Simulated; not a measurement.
```yaml
crystal:
  lattice:
    - [0.05018, 3.08288, 2.97628]
    - [3.08288, 0.05018, 2.97628]
    - [3.13306, 3.13306, 0.00000]
  atoms:
    - { symbol: Zn, position: [0.49730, 0.49730, 0.50270] }
    - { symbol: Te, position: [0.25270, 0.25270, 0.24730] }
```

The numbers are results of PBEsol with spin-orbit coupling, rigid bands (plane waves, PAW), not measurements. Condition of this run: uniaxial stress along [110] of -2 GPa (compression positive) (the target of the relaxation). Geometry: cell and atoms relaxed with PBEsol, then loaded as said.

Q: Predict the hole conductivity mass (n e² τ/σ) at 300 K, by direction if it differs.

A: 0.34 (x), 0.34 (y), 0.30 (z) mₑ, from the diagonal components of σ along the cubic axes, at low doping. Under this stress x and y are not principal axes: σ_xy is large and negative, so holes are far heavier along [110] than across it in the xy plane.

Q: Predict the electron conductivity mass (n e² τ/σ) at 300 K, by direction if it differs.

A: 0.084 (x), 0.084 (y), 0.082 (z) mₑ, again from the diagonal components. Here σ_xy is small and positive, so electrons are only slightly lighter along [110] than across it in the xy plane.

Q: And the band gap?

A: 0.81 eV at this level; semilocal functionals usually fall short of the measured gap.

Rigid bands, one relaxation time for all states, no polarons.
